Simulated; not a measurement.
The reference is BaO in the rock salt structure (space group Fm-3m, No. 225; a = 5.4899 Å).

Levels (PAW): PBEsol (420 eV, no SOC); HSE06+SOC (420 eV, spin-orbit coupling included).

The geometry is relaxed with PBEsol.

PBEsol band gap: 1.84 eV

With HSE06+SOC at the same geometry, the band gap goes up by 1.34 eV to 3.18 eV.

Single points use the geometry relaxed with PBEsol. HSE06 gaps are upper bounds (no full band path). The spin-orbit shifts are approximate. No phonon test of stability was made.
